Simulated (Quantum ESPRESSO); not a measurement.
How a calculation on MoTe2 (P1, 6 atoms in the cell) responds to its settings

```
CELL_PARAMETERS angstrom
      1.76000    -3.04841     0.00000
      1.76000     3.04841     0.00000
      0.00000     0.00000    13.96000
ATOMIC_POSITIONS crystal
  Te 0.33273 0.66860 0.88049
  Te 0.66997 0.33650 0.37506
  Te 0.67944 0.34207 0.12304
  Te 0.32353 0.66167 0.62011
  Mo 0.33006 0.64893 0.25411
  Mo 0.66428 0.34224 0.74719
```

Base run A: PBE, PSlibrary PAW (PBE) pseudopotentials in Quantum ESPRESSO, self-consistent single point.

Its settings: ecutwfc = 55 Ry; ecutrho = 330 Ry; occupations = smearing; smearing = gauss; degauss = 0.00147 Ry; potentials = {Te: Te.pbe-n-kjpaw_psl.1.0.0.UPF, Mo: Mo.pbe-spn-kjpaw_psl.1.0.0.UPF}; K_POINTS = automatic 5 5 1 0 0 0; conv_thr = 1e-10 Ry; mixing_beta = 0.7.

The starting cell has typed, rounded lattice constants, without a prior relaxation at this level. Its atoms were displaced at random from the sites of space group no. 194. Spin-orbit coupling is off. In the base run, with a pressure of about 4 GPa the cell is away from its equilibrium volume at this level. In the base run, forces exceed 1 eV/Å.

Run A gave: pressure (GPa) 4.38; largest force (eV/Å) 2.055; gap on the mesh (eV) 0.518; valence electrons 52.

Runs:
- B: ecutwfc: 55 Ry → 60 Ry; ecutrho: 330 Ry → 480 Ry; pseudopotentials: {Te: Te.pbe-n-kjpaw_psl.1.0.0.UPF, Mo: Mo.pbe-spn-kjpaw_psl.1.0.0.UPF} → {Te: Te_pbe_v1.uspp.F.UPF, Mo: Mo_ONCV_PBE-1.0.oncvpsp.upf}
- C: ecutwfc: 55 Ry → 75 Ry; ecutrho: 330 Ry → 600 Ry; pseudopotentials: {Te: Te.pbe-n-kjpaw_psl.1.0.0.UPF, Mo: Mo.pbe-spn-kjpaw_psl.1.0.0.UPF} → {Te: Te_pbe_v1.uspp.F.UPF, Mo: Mo_ONCV_PBE-1.0.oncvpsp.upf}
- D: ecutwfc: 55 Ry → 85 Ry; ecutrho: 330 Ry → default; pseudopotentials: {Te: Te.pbe-n-kjpaw_psl.1.0.0.UPF, Mo: Mo.pbe-spn-kjpaw_psl.1.0.0.UPF} → {Te: Te.upf, Mo: Mo.upf} (PseudoDojo standard norm-conserving, PBE)
- E: ecutwfc: 55 Ry → 40 Ry; ecutrho: 330 Ry → 320 Ry; pseudopotentials: {Te: Te.pbe-n-kjpaw_psl.1.0.0.UPF, Mo: Mo.pbe-spn-kjpaw_psl.1.0.0.UPF} → {Te: te_pbe_v1.uspp.F.UPF, Mo: mo_pbe_v1.uspp.F.UPF}
- F: pseudopotentials: {Te: Te.pbe-n-kjpaw_psl.1.0.0.UPF, Mo: Mo.pbe-spn-kjpaw_psl.1.0.0.UPF} → {Te: Te.pbe-n-rrkjus_psl.1.0.0.UPF, Mo: Mo.pbe-spn-rrkjus_psl.1.0.0.UPF}

What does run B change against A?

The pressure goes from 4.38 to 5.21 GPa, the largest force goes from 2.055 to 2.075 eV/Å and the gap on the mesh goes from 0.518 to 0.488 eV.

What does run E change against A?

The pressure goes from 4.38 to 5.21 GPa, the largest force goes from 2.055 to 2.077 eV/Å and the gap on the mesh goes from 0.518 to 0.489 eV.

What does run D change against A?

The pressure hardly changes (4.38 to 4.29 GPa), the largest force goes from 2.055 to 2.033 eV/Å and the gap on the mesh goes from 0.518 to 0.529 eV.

```json
[
 {"run": "A", "pressure (GPa)": "4.38", "largest force (eV/Å)": "2.055", "gap on the mesh (eV)": "0.518", "valence electrons": "52"},
 {"run": "B", "pressure (GPa)": "5.21", "largest force (eV/Å)": "2.075", "gap on the mesh (eV)": "0.488", "valence electrons": "52"},
 {"run": "C", "pressure (GPa)": "5.23", "largest force (eV/Å)": "2.074", "gap on the mesh (eV)": "0.488", "valence electrons": "52"},
 {"run": "D", "pressure (GPa)": "4.29", "largest force (eV/Å)": "2.033", "gap on the mesh (eV)": "0.529", "valence electrons": "92"},
 {"run": "E", "pressure (GPa)": "5.21", "largest force (eV/Å)": "2.077", "gap on the mesh (eV)": "0.489", "valence electrons": "52"},
 {"run": "F", "pressure (GPa)": "4.56", "largest force (eV/Å)": "2.063", "gap on the mesh (eV)": "0.515", "valence electrons": "52"}
]
```
